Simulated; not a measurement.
# Worked sum: surface energy of the Ta(110) slab, the mean of its two faces

Consider the surface energy of the Ta(110) slab, the mean of its two faces. Reaction: 6 Ta (bcc) → cell A.

A: a slab of Ta (bcc, Im-3m) cut along (110), 6 atoms, oblique cell of 2.88 × 4.70 Å (7.8 Å²), symmetry Cmme, 11.5 Å thick under 16 Å of vacuum, in-plane vectors held at the crystal's; planes from bottom to top: Ta × 6; all atoms within 0.5 Å of the crystal's sites, so no reconstruction; spin state with PBE: run without spin.

Setting: static, neutral cells (PAW) whose structures rest at the PBE level. The program runs with its default PAW set. Other levels take these structures. The lattices are those relaxed with PBE, so at other levels the solids can be strained, which adds to the spread. Spin-orbit coupling is left out.

Total energies of the cells in eV, at zero smearing width. They compare only within one column; the weights balance every element.

| cell | atoms | weight | r2SCAN+D4 | LDA |
|---|---|---|---|---|
| A: Ta(110) slab | 6 | +1 | -59663.85036 | -58092.82272 |
| Ta (bcc) | 1 | −6 | -9944.41321 | -9682.56857 |

r2SCAN+D4: (-59663.85036) − 6 × (-9944.41321) = 2.6289 eV; dividing by 2 × 7.795 Å² and converting at 16.022 J/m² per eV/Å² gives 2.70 J/m².

LDA: (-58092.82272) − 6 × (-9682.56857) = 2.5887 eV; dividing by 2 × 7.795 Å² and converting at 16.022 J/m² per eV/Å² gives 2.66 J/m².
